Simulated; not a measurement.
```yaml
crystal:
  lattice:
    - [3.09611, -0.00018, 0.07999]
    - [-0.00021, 3.09709, 0.01518]
    - [1.68975, 1.67317, 25.25397]
  atoms:
    - { symbol: C, position: [0.02883, 0.46734, 0.13264] }
    - { symbol: C, position: [0.53197, 0.01507, 0.05041] }
    - { symbol: C, position: [0.90181, 0.36651, 0.30582] }
    - { symbol: C, position: [0.46768, 0.91719, 0.21894] }
    - { symbol: C, position: [0.76937, 0.20082, 0.47960] }
    - { symbol: C, position: [0.33567, 0.81310, 0.39271] }
    - { symbol: Si, position: [0.00150, 0.94269, 0.17513] }
    - { symbol: Si, position: [0.56907, 0.49338, 0.08789] }
    - { symbol: Si, position: [0.86870, 0.84140, 0.34902] }
    - { symbol: Si, position: [0.43499, 0.39208, 0.26213] }
    - { symbol: Si, position: [0.30163, 0.28408, 0.43653] }
    - { symbol: Mg, position: [0.66358, 0.26178, 0.62351] }
    - { symbol: Mg, position: [0.22969, 0.81321, 0.53619] }
    - { symbol: Mg, position: [0.53579, 0.16686, 0.79120] }
    - { symbol: Mg, position: [0.09997, 0.71551, 0.70710] }
    - { symbol: Mg, position: [0.40352, 0.06801, 0.96149] }
    - { symbol: Mg, position: [0.97143, 0.61828, 0.87500] }
    - { symbol: O, position: [0.16774, 0.76888, 0.61815] }
    - { symbol: O, position: [0.72952, 0.34566, 0.53773] }
    - { symbol: O, position: [0.03918, 0.66932, 0.78691] }
    - { symbol: O, position: [0.60319, 0.21824, 0.70305] }
    - { symbol: O, position: [0.91770, 0.57174, 0.95470] }
    - { symbol: O, position: [0.47518, 0.12041, 0.87105] }
```

The first 11 atoms are the substrate (SiC-3C), the rest the film (MgO-rs).

All values below come from PBE (plane waves to 420 eV, PAW). No spin–orbit coupling; PBE gaps are too small against experiment. Its k-point mesh 7×7×1, Fermi–Dirac width 0.05 eV.

Problem. Describe the bonding at the interfaces, and say whether the stack is metallic or magnetic and how the mean potential energy slopes in the substrate.

Solution. A periodic stack without vacuum, rock-salt MgO (0 0 1) on 3C silicon carbide (0 0 1) (film strained to the substrate, faces as cut): substrate slab C6Si5, film Mg6O6, surface cells [[1, 0], [1, 1]] and [[1, 0], [1, 1]], film strained by +3.0 and +3.0 %, faces C/C and MgO/MgO as cut (like faces can put a slab off its formula).
- interface area: 9.6 Å²
- period: 25.19 Å
- gaps between the outermost planes at the two interfaces: 1.43 and 2.24 Å
- C–Mg contacts across the interfaces within 1.22 times the sum of covalent radii: 3, mean 2.36 Å
- C–O contacts across the interfaces within 1.22 times the sum of covalent radii: 1, mean 1.57 Å
- Mg–Si contacts across the interfaces within 1.22 times the sum of covalent radii: 1, mean 2.82 Å
- electronic state: metallic, as filled and empty bands overlap by 0.69 eV on this mesh
- spin-polarised check at this geometry: falls back to almost no moment (0.08 μB per cell)
- slope of the mean potential energy in the substrate: -4.8 MV/cm × e
